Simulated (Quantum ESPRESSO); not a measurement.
# Several settings converged on InAs (R3m, 2 atoms in the cell)

```
CELL_PARAMETERS angstrom
      2.13611    -1.23328     3.48825
      0.00000     2.46656     3.48825
     -2.13611    -1.23328     3.48825
ATOMIC_POSITIONS crystal
  In 0.00478 0.00478 0.00478
  As 0.25000 0.25000 0.25000
```

Base method: LDA (PW92), PseudoDojo standard norm-conserving (LDA) pseudopotentials (plane waves; Quantum ESPRESSO 7.5).

Base settings: ecutwfc = 80 Ry; occupations = smearing; smearing = fd; degauss = 0.0036749 Ry; potentials = {In: In.upf, As: As.upf}; K_POINTS = automatic 5 5 5 0 0 0; conv_thr = 1e-09 Ry; mixing_beta = 0.7.

The count of work is k-points × plane waves × bands × iterations; it is no time. Core times come from one kind of shared machine, to one figure; runs under 30 s give none.

**The k-point mesh**

The second cell is the first with its lattice scaled by 0.98.

Only quantities that move along the ladder and can be compared are tabulated.

| K_POINTS | free energy less the last step's (meV/atom) | energy of the compressed cell less the first (meV/atom) | pressure (GPa) | largest difference of a force vector from the last step's (eV/Å) | count of work / last |
|---|---|---|---|---|---|
| automatic 2 2 2 0 0 0 | 989.76 | 94.87 | 6.90 | 0.196 | 0.039 |
| automatic 5 5 5 0 0 0 | 24.76 | 16.63 | -0.40 | 0.011 | 0.16 |
| automatic 7 7 7 0 0 0 | 3.86 | 14.82 | -0.56 | 0.003 | 0.38 |
| automatic 10 10 10 0 0 0 | 0.00 | 14.49 | -0.59 | 0.000 | 1.0 |

Coarsest K_POINTS that holds the forces within 0.01 eV/Å of the last step, with all finer ones: automatic 7 7 7 0 0 0, at 0.38 of the last step's count of work; the step before is off by 0.011 eV/Å.

Coarsest K_POINTS that holds the pressure within 1 GPa of the last step, with all finer ones: automatic 5 5 5 0 0 0, at 0.16 of the last step's count of work; the step before is off by 7.5 GPa.

Coarsest K_POINTS that holds the free energy within 5 meV/atom: not settled: the last two steps still differ by 3.9 meV/atom, over half the tolerance, so the ladder does not show it.

**The k-point mesh at a smearing width of 0.3 eV**

In this ladder: degauss = 0.02205 Ry.

Only quantities that move along the ladder and can be compared are tabulated.

| K_POINTS | free energy less the last step's (meV/atom) | pressure (GPa) | largest difference of a force vector from the last step's (eV/Å) | count of work / last | core time / last (rough) |
|---|---|---|---|---|---|
| automatic 4 4 4 0 0 0 | 59.18 | 0.27 | 0.010 | 0.038 | – |
| automatic 6 6 6 0 0 0 | 6.10 | -0.28 | 0.003 | 0.093 | 0.1 |
| automatic 9 9 9 0 0 0 | 0.24 | -0.38 | 0.000 | 0.25 | 0.4 |
| automatic 13 13 13 0 0 0 | 0.01 | -0.39 | 0.000 | 0.67 | 1 |
| automatic 15 15 15 0 0 0 | 0.00 | -0.38 | 0.000 | 1.0 | 1 |

Coarsest K_POINTS that holds the pressure within 0.5 GPa of the last step, with all finer ones: automatic 6 6 6 0 0 0, at 0.093 of the last step's count of work and about 0.1 of the last step's time; the step before is off by 0.66 GPa.

Coarsest K_POINTS that holds the free energy within 5 meV/atom of the last step, with all finer ones: automatic 9 9 9 0 0 0, at 0.25 of the last step's count of work and about 0.4 of the last step's time; the step before is off by 6.1 meV/atom.

Coarsest K_POINTS that holds the forces within 0.005 eV/Å of the last step, with all finer ones: automatic 6 6 6 0 0 0, at 0.093 of the last step's count of work and about 0.1 of the last step's time; the step before is off by 0.010 eV/Å.

**The k-point mesh at a smearing width of 0.05 eV**

The second cell is the first with its lattice scaled by 0.98.

Only quantities that move along the ladder and can be compared are tabulated.

| K_POINTS | free energy less the last step's (meV/atom) | energy of the compressed cell less the first (meV/atom) | pressure (GPa) | largest difference of a force vector from the last step's (eV/Å) | count of work / last | core time / last (rough) |
|---|---|---|---|---|---|---|
| automatic 4 4 4 0 0 0 | 71.47 | 20.51 | -0.04 | 0.024 | 0.038 | – |
| automatic 6 6 6 0 0 0 | 10.03 | 15.29 | -0.52 | 0.007 | 0.093 | 0.2 |
| automatic 9 9 9 0 0 0 | 0.97 | 14.54 | -0.58 | 0.002 | 0.25 | 0.4 |
| automatic 15 15 15 0 0 0 | 0.00 | 14.42 | -0.59 | 0.000 | 1.0 | 1 |

Coarsest K_POINTS that holds the forces within 0.005 eV/Å of the last step, with all finer ones: automatic 9 9 9 0 0 0, at 0.25 of the last step's count of work and about 0.4 of the last step's time; the step before is off by 0.007 eV/Å.

Coarsest K_POINTS that holds the free energy within 2 meV/atom of the last step, with all finer ones: automatic 9 9 9 0 0 0, at 0.25 of the last step's count of work and about 0.4 of the last step's time; the step before is off by 10 meV/atom.

Coarsest K_POINTS that holds the energy of the compressed cell less the first within 1 meV/atom of the last step, with all finer ones: automatic 6 6 6 0 0 0, at 0.093 of the last step's count of work and about 0.2 of the last step's time; the step before is off by 6.1 meV/atom.

The energy difference between the two cells stays within 1 meV/atom of the last step's from automatic 6 6 6 0 0 0 on, the total only from automatic 9 9 9 0 0 0 on: much of the error is common to both cells and cancels.

On the base run: the starting cell has typed, rounded lattice constants, without a prior relaxation at this level. Its lattice was rescaled by up to half a per cent. One atom was moved a little off its site on purpose. The run gives no clean gap (levels at the Fermi energy touch, overlap or are partly filled at this smearing), which alone does not show that the compound is a metal.
